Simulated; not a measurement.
**PbI2 (P3m1, No. 156, 30 atoms in the cell; start mp-580202)**

The numbers are results of r²SCAN (plane waves, PAW), not measurements.

Settings: plane-wave cutoff 560 eV, 6×6×1 k mesh (along the axes of the cell as run), Fermi–Dirac smearing 0.01 eV, scalar-relativistic PAW data made under PBE.

Cell (relaxed at this level):

```cif
data_I20Pb10
_chemical_formula_sum 'Pb10 I20'
_space_group_name_H-M_alt 'P3m1'
_space_group_IT_number 156
_space_group_name_Hall 'P 3 -2"'
_cell_length_a 4.62674
_cell_length_b 4.62674
_cell_length_c 73.19497
_cell_angle_alpha 90.000
_cell_angle_beta 90.000
_cell_angle_gamma 120.000
loop_
_atom_site_label
_atom_site_type_symbol
_atom_site_symmetry_multiplicity
_atom_site_Wyckoff_symbol
_atom_site_fract_x
_atom_site_fract_y
_atom_site_fract_z
_atom_site_occupancy
Pb1 Pb 1 a 0.00000 0.00000 0.82670 1
Pb2 Pb 1 b 0.33333 0.66667 0.32666 1
Pb3 Pb 1 b 0.33333 0.66667 0.52667 1
Pb4 Pb 1 b 0.33333 0.66667 0.12667 1
Pb5 Pb 1 a 0.00000 0.00000 0.92665 1
Pb6 Pb 1 b 0.33333 0.66667 0.42667 1
Pb7 Pb 1 b 0.33333 0.66667 0.72664 1
Pb8 Pb 1 b 0.33333 0.66667 0.22666 1
Pb9 Pb 1 b 0.33333 0.66667 0.02671 1
Pb10 Pb 1 b 0.33333 0.66667 0.62665 1
I1 I 1 a 0.00000 0.00000 0.10122 1
I2 I 1 b 0.33333 0.66667 0.90119 1
I3 I 1 a 0.00000 0.00000 0.60121 1
I4 I 1 c 0.66667 0.33333 0.85215 1
I5 I 1 a 0.00000 0.00000 0.30121 1
I6 I 1 a 0.00000 0.00000 0.20121 1
I7 I 1 a 0.00000 0.00000 0.40122 1
I8 I 1 c 0.66667 0.33333 0.15211 1
I9 I 1 c 0.66667 0.33333 0.35211 1
I10 I 1 b 0.33333 0.66667 0.80126 1
I11 I 1 a 0.00000 0.00000 0.00126 1
I12 I 1 c 0.66667 0.33333 0.55212 1
I13 I 1 c 0.66667 0.33333 0.05216 1
I14 I 1 c 0.66667 0.33333 0.65210 1
I15 I 1 c 0.66667 0.33333 0.75207 1
I16 I 1 c 0.66667 0.33333 0.95208 1
I17 I 1 c 0.66667 0.33333 0.25210 1
I18 I 1 a 0.00000 0.00000 0.50122 1
I19 I 1 a 0.00000 0.00000 0.70118 1
I20 I 1 c 0.66667 0.33333 0.45211 1
```

```json
{
 "band_gap": "2.76 eV"
}
```

Spin–orbit coupling is not included; with these elements it can move the gap by several tenths of an eV or more.

Computed values are for the static lattice.

A start named mp-… is a Materials Project structure, which need not be a measured phase.

The program is an electronic-structure code.
